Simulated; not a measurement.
Results of r²SCAN (PAW) for CsCl-type CuZn.

Run with plane-wave cutoff 600 eV, 22×22×22 k mesh, Fermi–Dirac smearing of the program's default width, no spin polarisation, scalar-relativistic PAW data made under PBE.

Computed at the level's own relaxed cell.

Elastic tensor (GPa, Voigt notation, ions relaxed):

```
  147.4   127.5   127.5     0.0     0.0     0.0
  127.5   147.4   127.5     0.0     0.0     0.0
  127.5   127.5   147.4     0.0     0.0     0.0
    0.0     0.0     0.0    96.2     0.0     0.0
    0.0     0.0     0.0     0.0    96.2     0.0
    0.0     0.0     0.0     0.0     0.0    96.2
```

Task: Work out the Voigt, Reuss and Hill averages of the bulk and shear moduli, Young's modulus and Poisson's ratio from the printed constants.

Result: K_V = [C11 + C22 + C33 + 2(C12 + C13 + C23)]/9 = [442.2 + 2 × 382.5]/9 = 134.1 GPa. G_V = [442.2 − 382.5 + 3 × 288.6]/15 = 61.7 GPa. From the compliances S = C⁻¹, K_R = 134.1 and G_R = 21.5 GPa. Hill means: K = 134.1, G = 41.6 GPa. E = 9KG/(3K + G) = 113 GPa, ν = (3K − 2G)/(6K + 2G) = 0.36, K/G = 3.22.

Static lattice: no zero-point or thermal effects.

The program is a code for electronic structure.
